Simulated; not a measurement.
Consider Na in the bcc (W type) structure (space group Im-3m, No. 229; a = 4.171 Å).

Perturbation: a fraction x = 0.667 of the Na sites is given to Li, ordered in a cell of 3 atoms (starting symmetry I4/mmm) and fully relaxed.

The other end (x = 1) is Li in the bcc (W type) structure (space group Im-3m, No. 229): 20.25 Å³/atom, gap zero.

Levels (PAW): PBEsol (420 eV, no spin-orbit coupling); r2SCAN (500 eV, spin-orbit coupling left out).

The geometry is relaxed with PBEsol.

| Property | Result |
|---|---|
| PBEsol pressure | 0.0 GPa |

Predict the pressure from r2SCAN.

The pressure goes from zero to 0.5 GPa.

Single points use the geometry relaxed with PBEsol. Their cutoffs differ, which shifts pressures a little. These are small ordered cells, not random alloys; other orderings at the same x differ. No phonon test of stability was made. Under x(Li) = 0.667, 3 atoms, I4/mmm the cell changed shape so far that it is another structure.
